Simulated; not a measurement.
An input (PBE, spin-orbit coupling left out):

Input:
```yaml
crystal:
  lattice:
    - [3.9512591623, 0, 0]
    - [1.9756295812, 3.4218908115, 0]
    - [1.9756295812, -1.1406302705, 3.2466003159]
  atoms:
    - { symbol: Ag, position: [0, 0, 0] }
    - { symbol: Cl, position: [0, 0.5, 0.5] }
basis: { ecutwfc: 420, ecutrho_ratio: 4, xc_grid: 2, fft_grid_basis: typed }
kpoints: { mp_grid: { grid: [10, 10, 10] } }
hamiltonian:
  xc: pbe
  dispersion: none
  pseudopotentials: { kind: paw }
scf: { occupations: { method: fermi_dirac, width: 0.05 } }
relax: { f_tol: 0.005, max_steps: 50, cell: { stress_tol: 0.01, fix: [a, b, gamma] } }
output: { forces: true, stress: true }
checkpoint: { write: state.ck, write_every: 1000 }
```

Problem. Which symmetry and how many k-points will the program report, and about how many plane waves at Γ?

Solution. Space group R-3m (ITA 166) with 12 operations, k-points 116 of 1000, and 875 plane waves at Γ.

The cells carry an imposed strain or load. Whether these cells are dynamically stable was not tested. The cell was made from AgCl in the rock salt structure (space group Fm-3m, No. 225) by this change: biaxial strain −0.42 %, plane normal [111], relaxed out of plane.
